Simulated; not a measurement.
Take SiO$_{2}$ (β-quartz, the high-temperature form; space group P6_222, No. 180; a = 5.105 Å, c = 5.585 Å) as the base.

(Cell as relaxed with PBE.)

Levels (PAW): PBE (420 eV, without spin-orbit coupling); r2SCAN (500 eV, no SOC).

Each level relaxes its own structure.

```tsv
base	PBE	r2SCAN
volume per atom	14.01 Å³	13.65 Å³
lattice parameter a	5.105 Å	5.059 Å
band gap	5.55 eV	6.30 eV
```

It is then changed as follows: cell and atoms relaxed at a pressure of 0.9 GPa.

| quantity | PBE | r2SCAN |
|---|---|---|
| smallest direct gap | 5.76 eV | 6.51 eV |
| band gap | 5.58 eV | 6.32 eV |
| gap character | indirect, Γ–A (75 % along) → Γ | indirect, M → Γ |
| lattice parameter a | 5.092 Å | 5.047 Å |

PBE's smallest direct gap lies 0.75 eV below r2SCAN's; PBE's band gap lies 0.74 eV below r2SCAN's; both gaps are indirect with the conduction minimum at Γ, and only the place of the valence maximum differs, between points that lie close in energy (without pressure r2SCAN also has it on Γ–A, 75 % along); PBE's lattice parameter a lies 0.045 Å above r2SCAN's (0.9 %). Neither level is exact; r2SCAN is the comparison here, not a measurement.

Load acts through the strain it causes; cell and atoms are relaxed under it. The cells keep the symmetry of β-quartz throughout. At low temperature real quartz distorts to the α form, which is much softer under pressure, so these changes are not those of ordinary quartz.
